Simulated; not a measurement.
Consider Mg2FeH6 (space group Fm-3m, No. 225; a = 6.344 Å; non-magnetic).

All numbers come from Kohn–Sham DFT with the PBEsol functional, run with PAW and 420 eV plane waves, without spin-orbit coupling.

For the base:

The lattice parameter a comes out as 6.344 Å.

One thing is altered: P takes the place of Fe on all its sites, then cell and atoms are relaxed.

Task: Estimate the effect on the lattice parameter a.

Result: The lattice parameter a increases by 0.674 Å to 7.018 Å.

No symmetry-breaking start was tried, so stability is untested. As relaxed here, Mg2PH6 is a hypothetical phase, not in the database extracts checked. Seeded moments were not kept for the base. All final runs are without spin polarisation. An odd electron count without spin: Mg2PH6.
